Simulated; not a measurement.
Surface energy of the (100) surface of tetragonal WSi2 in its 1x1 cell (cut with top plane 2 Si + W, bottom plane 2 Si + W), outermost plane spacing 1.61 Å in the ideal cut, worked from total energies, which count from the potentials' own zero.

These are RPBE, at the PBE geometry (plane waves to 420 eV, PAW) values and carry that method's errors.

Model: 21-atom slab, Si14W7, 9.7 Å thick at the start (thin: gaps and levels are the slab's own), 12x5x1 mesh, Fermi-Dirac 0.1 eV, dipole correction, single point; on the structure that PBE left under its start's symmetry; no spin, no spin-orbit, no U.

```json
[
 {"quantity": "slab, Si14W7", "value": "-81725.9749 eV"},
 {"quantity": "bulk cell, Si2W, on the slab's in-plane mesh", "value": "-11676.2736 eV"},
 {"quantity": "area of one face", "value": "25.406 Å²"}
]
```

What surface energy follows, as the mean over the slab's two faces?

the slab holds N = 7 bulk cells, so E(slab) − N·E(bulk) = 7.940 eV. Divided by 2A = 50.81 Å² this is 156.3 meV/Å², and with 1 eV/Å² = 16.02 J/m², γ = 2.50 J/m².
